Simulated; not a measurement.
```xyz
36
Lattice="3.1135 0.0000 0.0000 0.0000 3.1135 0.0000 0.0000 0.0000 39.7674" Properties=species:S:1:pos:R:3 pbc="T T T"
Al     0.0000     0.0000     0.0059
N      1.5567     0.0000     1.1053
Al     1.5567     1.5567     2.2064
N      0.0000     1.5567     3.3072
Al     0.0000     0.0000     4.4081
N      1.5567     0.0000     5.5089
Al     1.5567     1.5567     6.6097
N      0.0000     1.5567     7.7105
Al     0.0000     0.0000     8.8113
N      1.5567     0.0000     9.9121
Al     1.5567     1.5567    11.0129
N      0.0000     1.5567    12.1137
Al     0.0000     0.0000    13.2145
N      1.5567     0.0000    14.3153
Al     1.5567     1.5567    15.4161
N      0.0000     1.5567    16.5169
Al     0.0000     0.0000    17.6177
N      1.5567     0.0000    18.7185
Al     1.5567     1.5567    19.8192
N      0.0000     1.5567    20.9200
Al     0.0000     0.0000    22.0208
N      1.5567     0.0000    23.1216
Al     1.5567     1.5567    24.2224
N      0.0000     1.5567    25.3232
Al     0.0000     0.0000    26.4240
N      1.5567     0.0000    27.5248
Al     1.5567     1.5567    28.6256
N      0.0000     1.5567    29.7265
Al     0.0000     0.0000    30.8273
N      1.5567     0.0000    31.9281
Al     1.5567     1.5567    33.0290
N      0.0000     1.5567    34.1300
Al     0.0000     0.0000    35.2294
N      1.5567     0.0000    36.3154
Ga     1.5567     1.5567    37.5014
N      0.0000     1.5567    38.6873
```

Method: PBE (plane waves to 420 eV, PAW). No spin–orbit coupling; PBE gaps are too small against experiment. Its k-point mesh 8×8×1, Fermi–Dirac width 0.01 eV.

Q: This cell holds two materials in layers. Name them, and give its gap.

A: A (001) superlattice of 17 double layers of AlN and 1 of GaN (both in the zinc blende type), in-plane lattice that of AlN; the cell holds Al17N18Ga1 (AlN and GaN held in this type, which need not be the stable form).
The strain of bulk GaN held on this lattice, in plane and along the normal comes out as -3.20 %, then +3.18 % and the PBE gap of the superlattice over the mesh and listed points off it is 3.12 eV.
